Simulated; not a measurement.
The band gap in a series of structures.

Cell A: ZnTe (zinc blende, F-43m), 2 atoms in the cell, k-point mesh 10×10×10 on the run's own vectors.
```cif
data_TeZn
_chemical_formula_sum 'Zn1 Te1'
_space_group_name_H-M_alt 'P 1'
_space_group_IT_number 1
_cell_length_a 4.37019
_cell_length_b 4.37019
_cell_length_c 4.37019
_cell_angle_alpha 60.000
_cell_angle_beta 60.000
_cell_angle_gamma 60.000
loop_
_space_group_symop_operation_xyz
  'x, y, z'
loop_
_atom_site_label
_atom_site_type_symbol
_atom_site_fract_x
_atom_site_fract_y
_atom_site_fract_z
_atom_site_occupancy
Zn1 Zn 0.00000 0.00000 0.00000 1
Te1 Te 0.25000 0.25000 0.25000 1
```

Cell B: CdTe (zinc blende, F-43m), 2 atoms in the cell, k-point mesh 10×10×10 on the run's own vectors.
```cif
data_CdTe
_chemical_formula_sum 'Cd1 Te1'
_space_group_name_H-M_alt 'P 1'
_space_group_IT_number 1
_cell_length_a 4.68025
_cell_length_b 4.68025
_cell_length_c 4.68025
_cell_angle_alpha 60.000
_cell_angle_beta 60.000
_cell_angle_gamma 60.000
loop_
_space_group_symop_operation_xyz
  'x, y, z'
loop_
_atom_site_label
_atom_site_type_symbol
_atom_site_fract_x
_atom_site_fract_y
_atom_site_fract_z
_atom_site_occupancy
Cd1 Cd 0.00000 0.00000 0.00000 1
Te1 Te 0.25000 0.25000 0.25000 1
```

All numbers come from an electronic-structure code, plane waves with PAW, its PAW set soft_1, cutoff 420 eV, 500 eV for r2SCAN. The structures are at rest with PBE; other levels are single points on them. HSE06 runs on coarser k-point meshes, which give the PBE gaps of the finer ones within 0.03 eV. Neutral cells; Fermi-Dirac smearing of at most 0.05 eV in the solids, energies taken to zero width. The lattices are those relaxed with PBE, so at other levels the solids can be strained, which adds to the spread. Spin-orbit coupling is left out. A dispersion term ran beside these levels; it doesn't touch the electrons. Gaps are highest filled to lowest empty Kohn-Sham level on the run's k-point mesh, states of defects and surfaces included; edges off the mesh make the true gap smaller, and under 0.08 eV counts as none.

Problem. Predict the band gap (eV) of each cell with HSE06.

Solution. 
| cell | HSE06 |
|---|---|
| A | 2.07 |
| B | 1.42 |

With HSE06 the value of A exceeds that of B by 0.65 eV.

Problem. How do the other levels compare?

Solution. 
```tsv
cell	PBE	r2SCAN
A	1.07 (direct)	1.63 (direct)
B	0.58 (direct)	1.07 (direct)
```

With PBE the value of A exceeds that of B by 0.49 eV. With r2SCAN the value of A exceeds that of B by 0.56 eV.
